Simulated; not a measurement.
GaNi3, magnetic orders

Take GaNi3 in the Cu3Au type structure (space group Pm-3m, No. 221; weakly magnetic (sensitive to the mesh)) as the base.

```xyz
4
Lattice="3.5294 0.0000 0.0000 0.0000 3.5294 0.0000 0.0000 0.0000 3.5294" Properties=species:S:1:pos:R:3 pbc="T T T"
Ga     0.0000     0.0000     0.0000
Ni     1.7647     0.0000     1.7647
Ni     0.0000     1.7647     1.7647
Ni     1.7647     1.7647     0.0000
```

Each order is relaxed in cell and atoms; arrows give the starting signs on the magnetic atoms.

All numbers come from PBEsol, PAW, 420 eV (no spin-orbit coupling).

Notes on the quantities. space group: of the atoms, moments ignored.

| change | lattice parameter a | largest site moment | magnetic state | space group |
|---|---|---|---|---|
| base | 6.670 bohr | 0.27 μB | weakly magnetic (sensitive to the mesh) | Pm-3m (No. 221) |
| ↑↓↑↓↑↓ start, q = (1/2, 1/2, 1/2), 8 atoms | 6.667 bohr | 0.00 μB | non-magnetic | Pm-3m (No. 221) |
| ↑↑↑↓↓↓ start, q = (0, 1/2, 1/2), 8 atoms | 6.669 bohr | 0.27 μB | weakly magnetic (sensitive to the mesh) | Pm-3m (No. 221) |
| ↑↑↓↓↑↓ start, q = (0, 1/2, 1/2), 8 atoms | 6.669 bohr | 0.27 μB | weakly magnetic (sensitive to the mesh) | Pm-3m (No. 221) |
| ↑↑↑↓↓↓ start, q = (0, 0, 1/2), 8 atoms | 6.670 bohr | 0.27 μB | weakly magnetic (sensitive to the mesh) | Pm-3m (No. 221) |
| non-magnetic | 6.667 bohr | – | – | Pm-3m (No. 221) |
| ↑↓↑↓↑↓ start, q = (0, 1/2, 1/2), 8 atoms | – | 0.00 μB | non-magnetic | Pm-3m (No. 221) |

The real GaNi3 is a paramagnet without ordered moments: the weak ferromagnetism here is a miss of PBEsol, which like other semilocal functionals neglects the spin fluctuations that suppress it. Other magnetic orders within PBEsol were not ruled out. Stability against distortions was not tested. Seeded moments were not kept for ↑↓↑↓↑↓ start, q = (1/2, 1/2, 1/2), 8 atoms, ↑↑↑↓↓↓ start, q = (0, 1/2, 1/2), 8 atoms, ↑↑↓↓↑↓ start, q = (0, 1/2, 1/2), 8 atoms and ↑↑↑↓↓↓ start, q = (0, 0, 1/2), 8 atoms and ↑↓↑↓↑↓ start, q = (0, 1/2, 1/2), 8 atoms. The three of these that stay magnetic end in the same ferromagnetic order as the base. Spin-polarised in the final run: base, ↑↑↑↓↓↓ start, q = (0, 1/2, 1/2), 8 atoms, ↑↑↓↓↑↓ start, q = (0, 1/2, 1/2), 8 atoms and ↑↑↑↓↓↓ start, q = (0, 0, 1/2), 8 atoms; the other runs are not.
